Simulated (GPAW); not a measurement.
GPAW run on YN (Fm-3m, 2 atoms in the cell): self-consistent single point.

Method of the run: PBE, GPAW PAW datasets PBE (gpaw-data 1.0.1) (plane waves; GPAW 25.7.0).

```xyz
2
Lattice="0.0000 2.4895 2.4895 2.4895 0.0000 2.4895 2.4895 2.4895 0.0000" Properties=species:S:1:pos:R:3 pbc="T T T"
Y      0.0000     0.0000     0.0000
N      2.4895     2.4895     2.4895
```

Reference input (self-consistent single point, DFT PBE, plane waves, GPAW PAW datasets PBE (gpaw-data 1.0.1)): mode = pw; ecut = 900 eV; xc = PBE; kpts = 11 11 11; mesh shift (steps) = 0 0 0; occupations.name = methfessel-paxton; occupations.width = 0.1 eV; occupations.order = 0; nbands = -4; convergence.forces = 0.001 eV/Å; convergence.bands = -2; symmetry.symmorphic = false. This run's input differs from it in these lines:

```diff
@@ -14,3 +14,3 @@
             xc='PBE',
-            kpts=(11, 11, 11),
+            kpts={'size': (22, 22, 22), 'gamma': True},
             occupations={'name': 'methfessel-paxton', 'width': 0.1, 'order': 0},
```

The program printed (abridged):

```
     iter     time        total  log10-change:
                         energy   eigst   dens  force
iter:   1 --:--:--   -18.606483   +0.33
iter:   2 --:--:--   -17.906761   -0.80  -0.84
iter:   3 --:--:--   -16.553737   -0.03  -0.91
iter:   4 --:--:--   -16.573074   -1.13  -1.30
iter:   5 --:--:--   -16.581044   -1.17  -1.37
iter:   6 --:--:--   -16.568216   -1.07  -1.87
iter:   7 --:--:--   -16.567618   -1.93  -2.35
iter:   8 --:--:--   -16.563981c  -2.39  -2.36
iter:   9 --:--:--   -16.562023c  -2.74  -2.37
iter:  10 --:--:--   -16.562203c  -3.09  -2.49
iter:  11 --:--:--   -16.561157c  -2.73  -2.46
iter:  12 --:--:--   -16.561046c  -3.45  -3.07
iter:  13 --:--:--   -16.561045c  -3.71  -3.84
iter:  14 --:--:--   -16.561045c  -3.97  -4.30c
iter:  15 --:--:--   -16.561045c  -4.08  -4.38c
iter:  16 --:--:--   -16.561045c  -4.23  -4.39c
iter:  17 --:--:--   -16.561045c  -4.41  -4.54c
iter:  18 --:--:--   -16.561045c  -4.61  -4.76c
   [... 31 lines left out ...]
iter:  50 --:--:--   -16.561045c  -7.24  -7.42c
iter:  51 --:--:--   -16.561045c  -7.27  -7.48c
iter:  52 --:--:--   -16.561045c  -7.33  -7.66c
iter:  53 --:--:--   -16.561045c  -7.37  -7.29c
iter:  54 --:--:--   -16.561045c  -7.42c -8.33c
iter:  55 --:--:--   -16.561045c  -7.47c -8.36c -28.47c
Converged after 55 iterations.

Dipole moment: (-0.000000, 0.000000, 0.000000) |e|*Ang

Energy contributions relative to reference atoms: (reference = -93573.105437)

Kinetic:         +9.283996
Potential:      -10.657233
External:        +0.000000
XC:             -15.047878
Entropy (-ST):   -0.000006
Local:           -0.139927
SIC:             +0.000000
--------------------------
Free energy:    -16.561048
Extrapolated:   -16.561045

Showing only first 2 kpts
 Kpt  Band  Eigenvalues  Occupancy
  0     6      7.88005    1.97026
  0     7      7.88006    1.97025
  0     8     10.95126    0.00000
  0     9     10.95126    0.00000

  1     6      7.83422    1.99522
  1     7      7.83422    1.99522
  1     8     10.85846    0.00000
  1     9     11.07764    0.00000

Fermi level: 8.03375

Gap: 0.299 eV
Transition (v -> c):
   [... lines left out ...]
Direct/indirect transitions are different
Direct gap: 0.728 eV
Transition at: (s=0, k=316, n=7, [0.50, 0.50, 0.00])
Energy (eV): -16.561045

Forces in eV/Ang:
  0 Y     0.00000   -0.00000   -0.00000
  1 N    -0.00000    0.00000    0.00000

Stress tensor:
     0.044704     0.000000     0.000000
     0.000000     0.044704    -0.000000
     0.000000    -0.000000     0.044704
Stress (GPa, Voigt): [ 7.1623  7.1623  7.1623 -0.      0.      0.    ]
```

The run converged in 55 iterations. GPAW prints stress with tension positive. Against the reference run the free energy stays essentially unchanged (within 1 meV/atom) and the gap on the mesh goes from 0.336 to 0.299 eV.

The starting cell comes from a database of computed structures (which also holds hypothetical and non-ambient phases and stackings), without a prior relaxation at this level. Its lattice was rescaled by a random factor within 2.5 % of one.

Cost on one core of a shared machine: roughly 5 min.
